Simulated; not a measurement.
Consider this model of amorphous Si24O51Ga2.

```
CELL_PARAMETERS angstrom
     10.76471    -0.33755     0.37495
     -0.33755    10.64366     0.23463
      0.37495     0.23463    10.04795
ATOMIC_POSITIONS crystal
  Si 0.25639 0.28694 0.00245
  Si 0.02190 0.23609 0.55936
  Si 0.43679 0.82292 0.25456
  Si 0.52945 0.78870 0.97845
  Si 0.12733 0.08663 0.14516
  Si 0.55098 0.57532 0.33651
  Si 0.72207 0.65591 0.10174
  Si 0.01390 0.88878 0.02395
  Si 0.70751 0.50311 0.54801
  Si 0.21453 0.95530 0.38877
  Si 0.99336 0.65508 0.16563
  Si 0.89647 0.28735 0.83004
  Si 0.54805 0.30451 0.43415
  Si 0.85064 0.84966 0.79823
  Si 0.18996 0.14564 0.74286
  Si 0.62503 0.68680 0.73556
  Si 0.60365 0.93963 0.56108
  Si 0.63634 0.05569 0.29445
  Si 0.02795 0.43372 0.00888
  Si 0.76363 0.41382 0.01178
  Si 0.87560 0.10232 0.09087
  Si 0.63603 0.02167 0.83229
  Si 0.02999 0.97352 0.60117
  Si 0.38315 0.09373 0.55394
  O  0.61010 0.15191 0.89691
  O  0.67125 0.35782 0.50756
  O  0.15634 0.24948 0.62720
  O  0.90661 0.88431 0.64527
  O  0.52384 0.92222 0.89599
  O  0.01286 0.38938 0.85675
  O  0.13010 0.89084 0.51892
  O  0.19793 0.21868 0.87787
  O  0.12608 0.00016 0.01218
  O  0.52110 0.68238 0.86461
  O  0.89051 0.38404 0.08955
  O  0.60620 0.57673 0.18376
  O  0.99983 0.16366 0.15658
  O  0.02411 0.33780 0.43612
  O  0.99797 0.09433 0.50640
  O  0.03186 0.58281 0.03026
  O  0.30386 0.85564 0.32307
  O  0.76001 0.56404 0.98398
  O  0.31972 0.08080 0.70598
  O  0.48644 0.43150 0.37198
  O  0.53313 0.95172 0.24046
  O  0.25388 0.17990 0.12558
  O  0.77084 0.36316 0.85882
  O  0.85622 0.52533 0.56095
  O  0.89156 0.95143 0.09031
  O  0.66540 0.78364 0.04499
  O  0.76957 0.96241 0.85554
  O  0.57673 0.18938 0.33490
  O  0.90959 0.24986 0.67680
  O  0.08150 0.03050 0.73873
  O  0.46184 0.96981 0.53008
  O  0.03982 0.59094 0.30005
  O  0.64048 0.34649 0.09149
  O  0.96574 0.82271 0.89165
  O  0.88441 0.16741 0.93906
  O  0.47073 0.70030 0.34814
  O  0.12327 0.99883 0.27878
  O  0.62545 0.54488 0.68066
  O  0.06574 0.79049 0.13074
  O  0.76270 0.72358 0.78343
  O  0.84332 0.67752 0.18686
  O  0.39679 0.34428 0.96333
  O  0.63980 0.04043 0.67062
  O  0.28663 0.08364 0.43652
  O  0.74388 0.10705 0.17935
  O  0.60125 0.79375 0.61796
  O  0.16125 0.39068 0.05390
  O  0.45011 0.23516 0.54803
  O  0.66874 0.59668 0.42710
  O  0.69033 0.97981 0.42269
  O  0.42197 0.77680 0.10162
  Ga 0.54046 0.27472 0.97815
  Ga 0.96904 0.49071 0.43175
```

Methods: PBE, scalar-relativistic without spin-orbit coupling; r2SCAN, scalar-relativistic without spin-orbit coupling; HSE06, scalar-relativistic without spin-orbit coupling. Neutral PBE cell, which sets geometry, pressure and energy: sampling: a 2×2×2 Γ-centred mesh; Fermi-Dirac width 0.02 eV; no spin polarisation. Exact exchange is cut at the faces of this 10 Å cell, which leaves hybrid gaps a finite-size error.

The cell was made by melting and quenching with the CHGNet potential and then relaxed with DFT. O atoms were pushed apart under 1.9 Å during the dynamics, to hinder bonds among them. The hot cell started wider than the set density and was brought back towards it in steps. It is the lowest in DFT energy of 2 quenches. It is a model cell: composition and starting density were chosen by hand, and all elements were melted together. No dispersion term was used. Its density started from a set value of 2.36 and ended at 2.36 g/cm³. The simulated quench (nominally 320 K/ps over its main leg) is rapid and tends to freeze in more defects than a deposited or slowly cooled glass has. One small periodic cell is one sample of the glass; other quenches scatter about these values. The volume was held where the preparation left it and the shape relaxed.

Problem. Give the pressure, the energy against reference phases and the spacing of the highest filled and lowest empty levels.

Solution. 
```yaml
Pressure on a 2×2×2 Γ-centred mesh: 3.47 GPa
Largest force and stress component on that mesh (the relaxation ran on the zone centre alone): 0.02 eV/Å and 3.5 GPa
Energy relative to alpha cristobalite + beta Ga2O3 (lowest mix at this level among the phases computed, not always the ambient ones): 14.1 kJ/mol of atoms
Gap on a 2×2×2 Γ-centred mesh (PBE): 4.57 eV
Gap at the zone centre (PBE): 4.59 eV
Gap at the zone centre (r2SCAN): 5.24 eV
Gap at the zone centre (HSE06): 6.46 eV
Distance between the nearest levels spread over more than a fifth of the atoms or a third of the atoms of their main element (six at least) (PBE, zone centre): 4.59 eV
```

Problem. At PBE and the zone centre, how localised are the states just below and above the Fermi level (participation number: the atoms over which a state spreads)?

Solution. The highest filled state is spread over 21.4 atoms' worth, largest on O59, with weights by element (charge in smoothed Voronoi cells) O 0.96, Si 0.04, Ga 0.00. The lowest empty state is spread over 17.5 atoms' worth, largest on Ga76, with weights by element (charge in smoothed Voronoi cells) O 0.59, Ga 0.28, Si 0.13.

Bonds are counted up to Si-Si 2.60 Å, Si-O 1.90 Å, Si-Ga 2.56 Å, O-O 1.58 Å, O-Ga 2.26 Å, Ga-Ga 2.68 Å. Two cations that share two anions don't count as bonded, nor two that share one unless they lie closer than Si-Si 2.38 Å, Si-Ga 2.49 Å, Ga-Ga 2.61 Å.

Added carriers, by the program with PBE, scalar-relativistic without spin-orbit coupling on the zone centre alone. Charged cells keep the cell fixed and stand in a uniform background, with no image correction, at a width of 0.01 eV; where the count is odd the moment is locked at 1 μB, unless the neutral cell bore moments. Each starts from the undistorted neutral geometry alone. PBE's self-interaction favours spread-out carriers, so it can miss traps that a hybrid finds.

Problem. What happens at PBE when the cell takes an extra electron and the atoms relax?

Solution. Relaxation lowers the charged cell by 0.86 eV. The largest moves are Ga76 0.73 Å, O66 0.19 Å, O25 0.17 Å, O46 0.16 Å. The level that holds the added charge spreads over 3.5 atoms' worth, most on Ga76 (weight 0.50): a localised (trapped) carrier, which neighbours of that atom can share. No bond crosses its cut-off with a change of over 0.15 Å (metal-metal contacts aside). Made neutral again at that geometry, the cell lies +1.22 eV from the neutral start.

Problem. What happens at PBE when the cell takes a hole and the atoms relax?

Solution. Relaxation lowers the charged cell by 0.05 eV. The largest moves are Ga76 0.05 Å, O60 0.04 Å, O66 0.04 Å, O64 0.04 Å. The level that was emptied spreads over 26.3 atoms' worth, most on O51 (weight 0.07): a carrier spread over the cell. No bond crosses its cut-off with a change of over 0.15 Å (metal-metal contacts aside). Made neutral again at that geometry, the cell lies +0.06 eV from the neutral start.
